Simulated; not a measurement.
Input and output of a self-consistent single point for Tc3Ir (P3m1, 8 atoms in the cell) (unnamed code).

Level of theory: PBEsol, default PAW files made with PBE (plane waves; the unnamed code).

```
Tc3Ir
1.0
    5.47924     0.00000     0.00000
   -2.73962     4.74516     0.00000
    0.00000     0.00000     4.32898
Tc Ir
6 2
Direct
  0.83969   0.16031   0.75000
  0.16031   0.83969   0.25000
  0.67938   0.83969   0.25000
  0.32062   0.16031   0.75000
  0.83969   0.67938   0.75000
  0.16031   0.32062   0.25000
  0.66667   0.33333   0.26155
  0.33333   0.66667   0.75000
```

Reference input (self-consistent single point, DFT, PBEsol, plane waves, default PAW files made with PBE): basis.ecutwfc = 500 eV; kpoints.mp_grid.grid = 4 4 5; hamiltonian.xc = pbesol; hamiltonian.pseudopotentials = {kind: paw} (the program's default PAW files); scf.occupations.method = fermi_dirac; scf.occupations.width = 0.1 eV. This run's input differs from it in these lines:

Unnamed-code input:
```diff
@@ -18,3 +18,3 @@
 kpoints:
-  mp_grid: { grid: [4, 4, 5] }
+  mp_grid: { grid: [7, 7, 8] }
 hamiltonian:
@@ -23,3 +23,3 @@
 scf:
-  occupations: { method: fermi_dirac, width: 0.1 }
+  occupations: { method: tetrahedron }
 output:
```

Output, abridged:

```
SCF iter   1: F=—  HF=-55632.601603 eV  |F-HF|=—  |Δ(HF+E_count)|=         —  Δρ=1.43e-1  dr2=5.60e1  ethr=3.10e-3  ⟨swp⟩=4.8  Hψ=11754  notcnv=0  defer=5
all-band conjugate gradients solve this SCF's bands
preconditioner: auto → Kerker (q_TF=auto, 2.773 Å⁻¹)
SCF iter   2: F=—  HF=-55627.592486 eV  |F-HF|=—  |Δ(HF+E_count)|=    5.01e0  Δρ=7.34e-2  dr2=8.48e0  ethr=3.10e-3  ⟨swp⟩=3.0  Hψ=8105  notcnv=0  defer=220
SCF iter   3: F=—  HF=-55626.376350 eV  |F-HF|=—  |Δ(HF+E_count)|=    1.22e0  Δρ=2.67e-2  dr2=1.26e0  ethr=3.10e-3  ⟨swp⟩=2.3  Hψ=5733  notcnv=0  defer=228
   [... lines left out ...]
SCF iter  10: F=—  HF=-55626.026642 eV  |F-HF|=—  |Δ(HF+E_count)|=   1.06e-6  Δρ=1.38e-5  dr2=2.04e-7  ethr=5.78e-9  ⟨swp⟩=2.1  Hψ=5030  notcnv=0  defer=281
SCF iter  11: F=-55626.026642 eV  HF=-55626.026642 eV  |F-HF|=3.67e-9  |Δ(HF+E_count)|=   4.86e-7  Δρ=3.80e-6  dr2=1.06e-8  ethr=8.06e-11  ⟨swp⟩=8.0  Hψ=13160  notcnv=0
the band table was not solved further: it holds the bands as the self-consistency loop left them (on a frozen-density pass, as that pass's own solve left …
SCF 1 converged in 11 iterations: F = -55626.026642 eV  dr2 = 1.06e-8
Stability not checked (fill_not_monotonic)
Free energy (F): -55626.026642 eV
Internal energy: -55626.024231 eV  (E = F + TS)
E sigma→0 (E₀):  -55626.026642 eV
Entropy (-TS):   -0.002411 eV (-0.301 meV/atom)
Fermi energy:    23.344107 eV
--- Forces (eV/Å), atoms counted from 1 ---
  atom   1  Tc    -0.15898905     0.09179238     0.19973510
  atom   2  Tc     0.16740944    -0.09665390    -0.04041495
  atom   3  Tc    -0.16740945    -0.09665388    -0.04041495
  atom   4  Tc     0.15898906     0.09179237     0.19973510
   [... lines left out ...]
  atom   8  Ir    -0.00000000    -0.00000000     0.06935115
--- Stress (GPa, compression-positive) ---
       -2.335205       0.000000      -0.000000
        0.000000      -2.335205       0.000000
       -0.000000       0.000000      -2.654132
  P = ⅓ Tr σ = -2.4415 GPa (-24.415 kbar)
  The stress holds the Pulay correction. Without it, at fixed plane waves, as pw.x and ABINIT print it: P = -2.4723 GPa
```

The run converged in 11 iterations. Against the reference run the free energy rises by 4.7 meV/atom, the pressure goes from -2.05 to -2.44 GPa and the largest force goes from 0.520 to 0.547 eV/Å. Mesh and occupations change together here. The free energy rises because the reference's holds a smearing term of -0.22 eV per cell, which all but vanishes with tetrahedra; the energy extrapolated to zero smearing falls instead, from -55625.953 to -55626.027 eV per cell. In a metal, forces and stress from tetrahedron occupations need not agree exactly with the energy, so a smearing scheme is preferable for them.

The starting cell comes from a database of computed structures (which also holds hypothetical and non-ambient phases and stackings), without a prior relaxation at this level. Its lattice was rescaled by up to half a per cent. One atom was moved a little off its site on purpose. Spin polarisation is off. The unnamed code's pressure includes its estimate of the finite-basis (Pulay) stress.

Cost on one core of a shared machine: roughly 60 s.
